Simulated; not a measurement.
# Response to strain in BP

Take BP in the zinc blende structure (space group F-43m, No. 216) as the base.

```yaml
crystal:
  lattice:
    - [0.00000, 2.26010, 2.26010]
    - [2.26010, 0.00000, 2.26010]
    - [2.26010, 2.26010, 0.00000]
  atoms:
    - { symbol: B, position: [0.00000, 0.00000, 0.00000] }
    - { symbol: P, position: [0.25000, 0.25000, 0.25000] }
```

Cartesian axes are those of the cell as printed.

Strains are applied to the cell and any free atomic positions relax; under biaxial strain the out-of-plane vector relaxes too.

Method: PBEsol (PAW, without spin-orbit coupling).

Candidates:
(a) biaxial strain +0.83 %, plane normal [111], relaxed out of plane
(b) biaxial strain +2.50 %, plane normal [111], relaxed out of plane
(c) biaxial strain +1.25 %, plane normal [111], relaxed out of plane
(d) biaxial strain −2.08 %, plane normal [111], relaxed out of plane

Before the change:

- Band gap: 1.11 eV

Question: Order them by band gap, highest first.

Answer: (a) biaxial strain +0.83 %, plane normal [111], relaxed out of plane (1.07 eV), (c) biaxial strain +1.25 %, plane normal [111], relaxed out of plane (1.05 eV), (b) biaxial strain +2.50 %, plane normal [111], relaxed out of plane (0.99 eV), (d) biaxial strain −2.08 %, plane normal [111], relaxed out of plane (0.93 eV)

Gaps are read on the SCF mesh and a high-symmetry path. No phonon test of stability was made.
